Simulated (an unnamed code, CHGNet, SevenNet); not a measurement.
## Bi₂TeSe₂ (R-3m, No. 166, 5 atoms in the primitive cell; start mp-31406): lattice parameter c by level of theory

No measured value is used here. c is that of the hexagonal cell, which holds three primitive cells. The structure is a hypothetical ordered one with Te in the middle layer of each five-layer block and Se in the outer layers; in the real compound Se prefers the middle layer, and Te and Se share the outer ones.

```
level (code)         value (Å)
-------------------  ---------
CHGNet 0.3.0            27.552
CHGNet-r²SCAN           28.083
SevenNet-0              30.994
PBEsol (unnamed code)         29.061
PBE-D3(BJ) (unnamed code)     28.926
```

Density-functional levels without +SOC have no spin–orbit coupling. CHGNet 0.3.0, CHGNet-r²SCAN, SevenNet-0, PBEsol, PBE-D3(BJ): the relaxation could not lower the start's symmetry, so the cell can be a saddle point above a distorted one. K meshes differ between the levels. The unnamed code's density-functional and Hartree–Fock values are scalar-relativistic unless marked +SOC, with PAW data made under PBE.

Machine-learned potentials (CHGNet 0.3.0, CHGNet-r²SCAN, SevenNet-0) are trained on DFT data: a solid inside that data is no test of them.

A start named mp-… is a Materials Project structure, which need not be a measured phase.

The unnamed code is a program for electronic structure.
